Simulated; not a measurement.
The reference is NaFeAs (space group P4/nmm, No. 129; a = 3.862 Å, c = 6.856 Å; non-magnetic; relaxed from a computed database's cell). Axes: x, y, z lie along a, b, c of the conventional cell.

The values are results of PBEsol, spin-orbit coupling left out, not measurements.

Base values:

The shortest interatomic distance is 2.310 Å and the band gap is zero.

The change: tensor shear ε_xz = +3.50 % (engineering shear γ = 0.0700); the atoms relax in the strained cell.

Estimate the effect on the energy relative to the base, shortest interatomic distance, largest internal atomic displacement and band gap.

The energy increases by 7.5 meV/atom; the shortest interatomic distance shrinks by 0.0103 Å (2.310 Å → 2.299 Å); the largest internal atomic displacement comes out as 0.088 Å; the band gap stays zero.

Without a gap, meshes like the base's 12×12×7 leave anisotropic stresses uncertain by several tenths of a GPa, and small strain energies with them. Stability against distortions was not tested. Only parallel Fe moments were tried for the base, and they were not kept. The striped antiferromagnetic order that NaFeAs takes at low temperature was not tried, so the values hold for the non-magnetic state only. All final runs are without spin polarisation.
